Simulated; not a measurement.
We consider NiAs-type NiAs, described by LDA (plane waves, PAW).

Numerical settings: plane-wave cutoff 520 eV, 18×18×12 k mesh (along the axes of the cell as run), Fermi–Dirac smearing 0.05 eV, no spin polarisation, scalar-relativistic PAW data made under PBE.

The cell is scaled about its equilibrium volume:

Shape and atoms are relaxed at each volume.

```json
[
 {"V (Å³/atom)": "12.953", "P (GPa)": "7.48", "c (Å)": "4.835", "a (Å)": "3.518"},
 {"V (Å³/atom)": "13.223", "P (GPa)": "3.52", "c (Å)": "4.866", "a (Å)": "3.543"},
 {"V (Å³/atom)": "13.493", "P (GPa)": "0.00", "c (Å)": "4.896", "a (Å)": "3.568"},
 {"V (Å³/atom)": "13.762", "P (GPa)": "-3.13", "c (Å)": "4.927", "a (Å)": "3.592"},
 {"V (Å³/atom)": "14.032", "P (GPa)": "-5.92", "c (Å)": "4.956", "a (Å)": "3.616"}
]
```

Note: the bulk modulus comes from volumes at which shape and atoms were relaxed.
